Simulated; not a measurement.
Base system: GaP in the zinc blende structure (space group F-43m, No. 216; a = 5.5064 Å). Axes: x, y, z lie along the cube axes.

Method: PBE, no spin-orbit coupling, earlier PAW set.

A first run, uniaxial strain ε_xx = −0.48 %, gives secant values C11 ≈ 130 GPa and C12 ≈ 54 GPa from its stress. A second run applies biaxial strain −1.36 %, plane normal [001], relaxed out of plane.

### Question
What does linear elasticity predict for −ε⊥/ε∥ in the second run, and what does the run give?

### Answer
Linear elasticity: 2 C12/C11 = 0.83. The run gives 0.84; any difference comes from nonlinear terms at these strains and numerical noise.

Semilocal Kohn–Sham gaps tend to fall short of experiment. Stability against distortions was not tested.
